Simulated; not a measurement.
Take ScCuO$_{2}$ (space group P6_3/mmc, No. 194) as the base.

```
ScCuO2
1.0
    3.20286     0.00000     0.00000
   -1.60143     2.77376     0.00000
    0.00000     0.00000    11.28434
Cu Sc O
2 2 4
Direct
  0.33333   0.66667   0.25000
  0.66667   0.33333   0.75000
  0.00000   0.00000   0.00000
  0.00000   0.00000   0.50000
  0.33333   0.66667   0.08947
  0.66667   0.33333   0.58947
  0.33333   0.66667   0.41053
  0.66667   0.33333   0.91053
```

Cartesian axes are those of the cell as printed.

Computed with PBEsol, no SOC.

One thing is altered: uniaxial strain ε_zz = −2.25 %, all other strain components held at zero, atoms relaxed at fixed cell.

Problem. Predict the stress tensor and what it implies for the stiffness.

Solution. Stress of the strained cell less that of the base (GPa, compression positive):
```
   2.72    0.00    0.00
   0.00    2.72    0.00
   0.00    0.00    9.28
```

Then −Δσ_ii/ε with ε = -0.0225 gives secant stiffness values (nonlinear terms included at this strain): C33 ≈ 412 GPa, C13 ≈ 121 GPa and C23 ≈ 121 GPa.

As a check, the harmonic strain energy −½ V₀ Δσ:ε is 8.2 meV/atom; the computed energy rise is 8.0 meV/atom.

Whether these cells are dynamically stable was not tested. No Hubbard U is applied. The final runs are not spin-polarised.
